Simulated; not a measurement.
In a bare RuAl wire along [100], square section, 5 atoms a period, spin-degenerate bands cross the Fermi level 4 times between Γ and the zone edge.

Method: PBE (plane waves to 420 eV, PAW). Mesh 1×1×20. No spin polarisation, so a magnetic state wasn't tested. Isolated but for its images some 11 Å away. An idealised model, cut from the bulk lattice. Only distortions within the start's symmetry and period were free.

Task: What are the conductance and the two-terminal resistance of a perfect, endless piece?

Result: Each crossing on the half of the zone with k > 0 has a partner at −k, so it gives one mode in each direction. Counting spin there are 8 modes, each carrying e²/h = 38.74 μS. G = 8 × 38.74 = 309.9 μS and R = 1/G = 3.23 kΩ, whatever the length. Scattering by phonons, roughness and contacts can only raise R.
